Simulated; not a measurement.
(Pb,Sn)(Se,Te): Pb3Sn5Se6Te2

A 16-atom cell of (Pb,Sn)(Se,Te) started in the rock salt structure, site fractions Pb 0.375, Sn 0.625, Se 0.750, Te 0.250, short-range order -0.07 among the nearest mixed sites of the first mixed sublattice (0 is random, a negative value favours unlike neighbours), space group Cm at the end.

The mixing enthalpy is taken against the end members in the rock salt type (which need not be the stable form of SnSe), relaxed in the same cell and mesh, weighted by the products of the site fractions, with SnSe and SnTe held in the symmetric form, which may not be a minimum.

Method: PBE (plane waves to 420 eV, PAW). Scalar-relativistic, without spin–orbit coupling; with elements this heavy it can move edges by tenths of an eV. Its k-point mesh 4×4×4, Fermi–Dirac width 0.01 eV.

The volume per atom is 29.96 Å³, the Se–Sn bonds (within 1.22 times the sum of covalent radii) is 3.070 Å on average, from 3.012 to 3.114 (23) and the Pb–Se bonds (within 1.22 times the sum of covalent radii) is 3.111 Å on average, from 3.061 to 3.147 (13). The Sn–Te bonds (within 1.22 times the sum of covalent radii) is 3.144 Å on average, from 3.134 to 3.168 (7). The Pb–Te bonds (within 1.22 times the sum of covalent radii) comes out as 3.216 Å on average, from 3.208 to 3.218 (5). The mixing enthalpy per site of the first mixed sublattice comes out as 35 meV and the departure of the mean lattice parameter from Vegard's line is under 0.15 %, inside the noise of the relaxations. The PBE gap over the mesh and listed points off it is closed or nearly so.

```
CELL_PARAMETERS angstrom
      0.00000     6.21383     6.21383
      6.20867     0.00162     6.21221
      6.21038     6.21392    -0.00009
ATOMIC_POSITIONS crystal
  Pb 0.00005 0.01183 0.98774
  Sn 0.99483 0.00529 0.50505
  Pb 0.00563 0.49454 0.99419
  Sn 0.00019 0.48972 0.51000
  Pb 0.50039 0.01183 0.98774
  Sn 0.49505 0.00498 0.50493
  Sn 0.50491 0.49521 0.99497
  Sn 0.50009 0.48972 0.51000
  Se 0.24976 0.24944 0.25635
  Se 0.25255 0.25256 0.74234
  Te 0.24981 0.74476 0.25562
  Se 0.25523 0.74936 0.74556
  Se 0.74444 0.24944 0.25635
  Se 0.74983 0.25502 0.74531
  Te 0.74738 0.74693 0.25830
  Se 0.74985 0.74936 0.74556
```
